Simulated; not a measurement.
SrTe: response to strain

The reference is SrTe in the rock salt structure (space group Fm-3m, No. 225).

```yaml
crystal:
  lattice:
    - [0.00000, 3.30333, 3.30333]
    - [3.30333, 0.00000, 3.30333]
    - [3.30333, 3.30333, 0.00000]
  atoms:
    - { symbol: Sr, position: [0.00000, 0.00000, 0.00000] }
    - { symbol: Te, position: [0.50000, 0.50000, 0.50000] }
```

Cartesian axes are those of the cell as printed.

Strains are applied to the cell and any free atomic positions relax.

Level of theory: PBEsol, no SOC.

Notes on the quantities. pressure: mean of the normal stresses, compression positive.

```json
[
 {"variant": "base", "pressure": "0.00 GPa", "band gap": "1.57 eV", "electron mass": "1.3 mₑ along k, 0.24 mₑ across (at X)"},
 {"variant": "uniaxial strain ε_zz = −3.00 %", "pressure": "1.26 GPa", "band gap": "1.44 eV", "electron mass": "1.2 mₑ along k, 0.24 mₑ across (at X)"},
 {"variant": "uniaxial strain ε_zz = −2.50 %", "pressure": "1.02 GPa", "band gap": "1.46 eV", "electron mass": "1.2 mₑ along k, 0.24 mₑ across (at X)"},
 {"variant": "uniaxial strain ε_zz = −1.50 %", "pressure": "0.58 GPa", "band gap": "1.51 eV", "electron mass": "1.3 mₑ along k, 0.24 mₑ across (at X)"},
 {"variant": "uniaxial strain ε_zz = −0.50 %", "pressure": "0.18 GPa", "band gap": "1.55 eV", "electron mass": "1.3 mₑ along k, 0.24 mₑ across (at X)"},
 {"variant": "uniaxial strain ε_zz = +0.50 %", "pressure": "___", "band gap": "___", "electron mass": "1.3 mₑ along k, 0.24 mₑ across (at X)"},
 {"variant": "uniaxial strain ε_zz = +1.00 %", "pressure": "-0.34 GPa", "band gap": "1.59 eV", "electron mass": "1.3 mₑ along k, 0.25 mₑ across (at X)"},
 {"variant": "uniaxial strain ε_zz = +1.50 %", "pressure": "-0.49 GPa", "band gap": "1.60 eV", "electron mass": "1.3 mₑ along k, 0.25 mₑ across (at X)"},
 {"variant": "uniaxial strain ε_zz = +2.00 %", "pressure": "-0.64 GPa", "band gap": "1.61 eV", "electron mass": "1.3 mₑ along x, 0.24 mₑ along y, 0.26 mₑ along z (at X)"},
 {"variant": "uniaxial strain ε_zz = +2.50 %", "pressure": "-0.78 GPa", "band gap": "1.62 eV", "electron mass": "1.3 mₑ along x, 0.24 mₑ along y, 0.26 mₑ along z (at X)"}
]
```

Question: Some entries are withheld; estimate them.

Answer: 
- uniaxial strain ε_zz = +0.50 %, pressure: -0.17 GPa
- uniaxial strain ε_zz = +0.50 %, band gap: 1.58 eV

Spin-orbit coupling, missing from the scalar runs, can matter with Te. Effective masses come from finite differences of ±0.01 Å⁻¹. Along k means along the line from Γ to the band edge. Whether these cells are dynamically stable was not tested.
